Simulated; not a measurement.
Start from BAs in the zinc blende structure (space group F-43m, No. 216; a = 4.784 Å).

Levels (PAW): r2SCAN (500 eV, scalar-relativistic without spin-orbit coupling); HSE06 (420 eV, no spin-orbit coupling).

Its gap is 1.38 eV with r2SCAN and 1.83 eV with HSE06.

Perturbation: a fraction x = 0.5 of the As sites is given to N, ordered in a cell of 8 atoms (starting symmetry Cm) and fully relaxed.

With r2SCAN the gap becomes 0.36 eV.

Question: If the HSE06 correction stayed the same, what would the HSE06 gap be, and what does the HSE06 run give?

Answer: A rigid correction of +0.45 eV gives 0.81 eV. The HSE06 run gives 0.90 eV, so the correction itself changes by +0.09 eV.

Single points use the geometry relaxed with r2SCAN. The hybrid gap comes from the SCF mesh plus the semilocal run's edge points and a few special points and is an upper bound. These are small ordered cells, not random alloys; other orderings at the same x differ. No phonon test of stability was made.
